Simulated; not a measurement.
fcc (Cu type) Pt, quasi-harmonic approximation with PBE density-functional theory (plane waves, PAW). Spin-orbit coupling is not included.

| T (K) | α_L (10⁻⁶/K) | C_P (J/mol/K) | bulk modulus B_T (GPa) | γ |
|---|---|---|---|---|
| 100 | 8.8 | 20.7 | 244 | 2.96 |
| 450 | 12.4 | 28.0 | 222 | 2.97 |
| 500 | 12.8 | 28.4 | 219 | 2.98 |
| 550 | 13.1 | 28.8 | 215 | 2.99 |
| 600 | 13.4 | … | 212 | 3.00 |
| 650 | 13.7 | 29.6 | 208 | 3.01 |
| 700 | 14.1 | 30.0 | … | 3.02 |
| 850 | 15.2 | 31.3 | 193 | 3.07 |

**Question.** Some entries are withheld; supply them.

**Answer.** 
- 600, C_P (J/mol/K): 29.2
- 700, bulk modulus B_T (GPa): 204

The crystal is held in this phase throughout; melting and phase transitions are not modelled.

The program is a first-principles code.
